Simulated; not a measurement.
Ga vacancy + O vacancy in beta Ga2O3 (start: the Ga(1) site; O(1) 1.86 Å away; 120-site cell, 2×2×2 shifted sampling). These are PBE, PAW (plane waves to 420 eV) values and carry that method's errors. Total energies of the localised charge states, counted from that of charge +1, and their image corrections (point charge with alignment); the host's valence-band maximum lies at 7.561 eV on the cells' energy zero and its gap is 2.01 eV.

| charge | moment (μB) | E − E(first) (eV) | correction (eV) |
|---|---|---|---|
| +1 | 2.0 | 0.000 | -0.186 |
| 0 | 1.0 | 7.588 | 0.000 |
| −1 | 0.0 | 15.638 | 0.424 |

Problem. Derive the transition levels above the valence-band maximum and say which of them are thermodynamic.

Solution. A level is the Fermi energy at which two charges have equal formation energy: ε(q/q′) = [E(q′) + corr(q′) − E(q) − corr(q)] / (q − q′) − E_VBM.
ε(+1/0) = [(7.588 + 0.000) − (0.000 + -0.186)] / 1 − 7.561 = 0.21 eV
ε(0/−1) = [(15.638 + 0.424) − (7.588 + 0.000)] / 1 − 7.561 = 0.91 eV
Thermodynamic levels at least 0.1 eV inside the gap: (+1/0) at 0.21 eV; (0/−1) at 0.91 eV. They hold to tenths of an eV in this cell. Charges with a result: +1, 0, −1. Others weren't obtained, and one of them could lie lower, also by skipping a charge. The geometries come from one start. Flagged in the runs: a host whose relaxation on this sampling wasn't shown to rest.
